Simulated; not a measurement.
Structure of amorphous Si$_{24}$O$_{48}$H$_{2}$ (periodic cell):

```
CELL_PARAMETERS angstrom
     10.59170     0.00000     0.00000
      0.00000    10.59170     0.00000
      0.00000     0.00000    10.59170
ATOMIC_POSITIONS crystal
  Si 0.29425 0.80141 0.94456
  Si 0.55995 0.45186 0.94657
  Si 0.64855 0.60703 0.71221
  Si 0.83281 0.97202 0.59319
  Si 0.78374 0.25701 0.00092
  Si 0.34456 0.92187 0.28714
  Si 0.19056 0.25783 0.85439
  Si 0.87816 0.08788 0.31954
  Si 0.36077 0.07909 0.95563
  Si 0.29375 0.67818 0.40088
  Si 0.19922 0.76928 0.66068
  Si 0.38200 0.40981 0.37735
  Si 0.17311 0.30428 0.57723
  Si 0.29161 0.03524 0.54216
  Si 0.32541 0.32305 0.08683
  Si 0.62955 0.37031 0.53253
  Si 0.92239 0.43925 0.47181
  Si 0.57448 0.09153 0.56041
  Si 0.52453 0.90476 0.04949
  Si 0.90910 0.29594 0.24380
  Si 0.91350 0.68971 0.62730
  Si 0.78885 0.99142 0.07347
  Si 0.93396 0.09574 0.84785
  Si 0.12300 0.76761 0.17734
  O  0.17962 0.67018 0.29948
  O  0.31827 0.03691 0.38961
  O  0.20761 0.72174 0.04074
  O  0.80315 0.62457 0.72034
  O  0.50445 0.02507 0.95070
  O  0.94017 0.42641 0.31764
  O  0.28139 0.36494 0.48551
  O  0.44714 0.78583 0.98627
  O  0.59804 0.48896 0.62669
  O  0.67295 0.36259 0.97902
  O  0.84901 0.82028 0.57666
  O  0.07462 0.15606 0.86241
  O  0.57421 0.73352 0.67234
  O  0.43156 0.42145 0.01435
  O  0.72165 0.13244 0.06429
  O  0.93631 0.58607 0.51498
  O  0.04895 0.73069 0.68874
  O  0.88310 0.03728 0.46318
  O  0.32215 0.17574 0.84138
  O  0.68140 0.99556 0.62223
  O  0.03072 0.34960 0.53649
  O  0.60828 0.23634 0.60684
  O  0.00432 0.17347 0.27290
  O  0.78605 0.21624 0.30294
  O  0.26729 0.95690 0.95198
  O  0.43260 0.05323 0.60821
  O  0.46505 0.94204 0.18812
  O  0.38243 0.80242 0.37822
  O  0.89761 0.99447 0.96127
  O  0.33324 0.36288 0.23516
  O  0.84551 0.97785 0.21672
  O  0.77945 0.38838 0.50187
  O  0.59036 0.56542 0.85603
  O  0.39154 0.56072 0.37904
  O  0.59400 0.07140 0.40902
  O  0.19410 0.15219 0.57230
  O  0.35892 0.17311 0.08182
  O  0.88736 0.32452 0.09327
  O  0.83971 0.21970 0.86314
  O  0.18415 0.34641 0.72807
  O  0.67860 0.88438 0.05480
  O  0.20317 0.33912 0.98993
  O  0.21420 0.89967 0.21220
  O  0.52830 0.36342 0.41227
  O  0.24909 0.67283 0.55088
  O  0.27278 0.75775 0.79609
  O  0.21877 0.91289 0.60326
  O  0.91466 0.02870 0.71125
  H  0.61674 0.81427 0.66092
  H  0.57935 0.14131 0.35183
```

Methods: PBE, scalar-relativistic without spin-orbit coupling; r2SCAN, scalar-relativistic without spin-orbit coupling. Neutral PBE cell, which sets pressure and energy (the geometry was relaxed at the zone centre): sampling: a 2×2×2 Γ-centred mesh; Fermi-Dirac width 0.02 eV; no spin polarisation. The usual formal charges leave 2 electrons over, so the level spacing at the Fermi energy parts defect or band states and needn't be the band gap.

Preparation: random packing, a CHGNet melt and quench, and a DFT relaxation. O atoms were pushed apart under 1.9 Å during the dynamics, to hinder bonds among them. The hot cell started wider than the set density and was brought back towards it in steps. It is the lowest in DFT energy of 2 quenches. It is a model cell: composition and starting density were chosen by hand, and all elements were melted together. No dispersion term was used. Its density started from a set value of 2.02 and ended at 2.02 g/cm³. Cooling (nominally 390 K/ps over its main leg) ran many orders faster than in experiment, which tends to leave more defects and strain. One small periodic cell is one sample of the glass; other quenches scatter about these values. The volume was held where the preparation left it.

### Question
Give the pressure, the energy against reference phases and the spacing of the highest filled and lowest empty levels.

### Answer

Pressure on a 2×2×2 Γ-centred mesh: -1.74 GPa
Largest force and stress component on that mesh (the relaxation ran on the zone centre alone): 0.35 eV/Å and 2.7 GPa
Energy relative to alpha cristobalite + H2 gas (lowest mix at this level among the phases computed, not always the ambient ones): 16.7 kJ/mol-atom
Level spacing at the Fermi energy on a 2×2×2 Γ-centred mesh (PBE): 0.16 eV
Level spacing at the Fermi energy at the zone centre (PBE): 0.39 eV
Level spacing at the Fermi energy at the zone centre (r2SCAN): 0.49 eV
Distance between the nearest levels spread over more than a fifth of the atoms or a third of the atoms of their main element (six at least) (PBE, zone centre): 5.94 eV

### Question
At PBE and the zone centre, how localised are the states just below and above the Fermi level (participation number: the atoms over which a state spreads)?

### Answer
The highest filled state is spread over 2.7 atoms' worth, largest on Si24, with weights by element (charge in smoothed Voronoi cells) Si 0.67, O 0.33, H 0.00. The lowest empty state is spread over 5.1 atoms' worth, largest on Si2, with weights by element (charge in smoothed Voronoi cells) Si 0.52, O 0.48, H 0.00.

At PBE the levels at both edges of the gap are localised (band-tail or defect states), and the nearest spread-out levels lie 5.9 eV apart at the zone centre. The spacing at the Fermi energy falls from 0.39 eV at the zone centre to 0.16 eV on the mesh, so it is a value of this cell and mesh.

Cut-offs for bonds: Si-Si 2.60 Å, Si-O 1.94 Å, Si-H 1.70 Å, O-O 1.58 Å, O-H 1.16 Å, H-H 0.90 Å. Two cations that share two anions don't count as bonded, nor two that share one unless they lie closer than Si-Si 2.38 Å.

A PBE run started with 1 μB on atoms that lack a bond or may hold spare charge lost its moments at this fixed geometry; other starts weren't tried. Si24 and Si2 each have only three O neighbours, with longer bonds at Si24 and shorter ones at Si2. This is a charge-separated pair: a filled dangling bond on Si24 and an empty one on Si2. Two neutral dangling bonds with one unpaired electron each, relaxed with spin, could lie lower in energy and would have other levels in the gap.
